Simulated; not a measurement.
A 64-atom cell of As vacancy + 1 H in zinc-blende InAs, charge 0, off equilibrium (a step of a relaxation). These are PBE, PAW (plane waves to 420 eV) values and carry that method's errors. 2×2×2 shifted k-points, no spin polarisation. The relaxation began from host sites, with small random moves. Other starts of this defect can end lower.

```
64
Lattice="12.371 0.000 0.000 0.000 0.000 -12.371 0.000 12.371 0.000" Properties=species:S:1:pos:R:3 pbc="T T T"
In     0.004     0.005     0.006
In    -0.047     3.122    -3.070
In     3.055     3.106     0.044
In     3.095     0.009    -3.092
As     1.554     1.549    -4.636
As     4.641     1.540    -1.541
As     4.641     4.640    -4.648
In     0.021     6.130    -0.010
In     0.000     9.274    -3.101
In     3.091     9.285    -0.006
In     3.076     6.243    -3.092
As     1.552    10.832    -1.549
As     1.552     7.726    -4.635
As     4.631     7.729    -1.544
As     4.642    10.816    -4.638
In     0.003     0.001    -6.177
In     0.009     3.092    -9.279
In     3.090     3.099    -6.180
In     3.088    -0.007    -9.278
As     1.539     4.641    -7.728
As     1.548     1.546   -10.816
As     4.636     1.545    -7.740
As     4.648     4.642   -10.824
In    -0.003     6.182    -6.178
In     0.002     9.270    -9.279
In     3.092     9.282    -6.177
In     3.095     6.187    -9.287
As     1.548    10.824    -7.723
As     1.555     7.734   -10.823
As     4.635     7.740    -7.731
As     4.631    10.825   -10.829
In     6.193    -0.003     0.004
In     6.189     3.098    -3.086
In     9.273     3.098    -0.005
In     9.281    -0.003    -3.085
As     7.740     4.643    -1.544
As     7.727     1.545    -4.632
As    10.818     1.548    -1.541
As    10.820     4.647    -4.638
In     6.179     6.182     0.004
In     6.189     9.287    -3.091
In     9.272     9.277     0.005
In     9.278     6.179    -3.087
As     7.740    10.829    -1.548
As     7.729     7.726    -4.633
As    10.828     7.734    -1.538
As    10.820    10.830    -4.634
In     6.194     0.002    -6.184
In     6.192     3.097    -9.284
In     9.279     3.092    -6.195
In     9.283     0.000    -9.286
As     7.734     4.631    -7.728
As     7.728     1.539   -10.828
As    10.834     1.546    -7.733
As    10.834     4.637   -10.823
In     6.191     6.179    -6.183
In     6.184     9.274    -9.286
In     9.279     9.287    -6.185
In     9.277     6.185    -9.270
As     7.726    10.825    -7.726
As     7.737     7.731   -10.832
As    10.825     7.735    -7.740
As    10.824    10.833   -10.821
H      0.954     4.058    -2.116
```

Task: Which atoms (counted from 1) feel the largest forces, and how much energy is released by the end of this relaxation?

Result: 
```
atom     Fx     Fy     Fz  size (eV/Å)
----  -----  -----  -----  -----------
H64    0.77   0.75   0.75         1.31
In2   -0.44  -0.84  -0.81         1.25
In11   0.20  -0.36   0.09         0.42
In3    0.19   0.15  -0.30         0.39
As7   -0.19  -0.01   0.30         0.35
In8    0.28   0.17  -0.09         0.34
```
Relaxation lowers the energy by 0.56 eV.
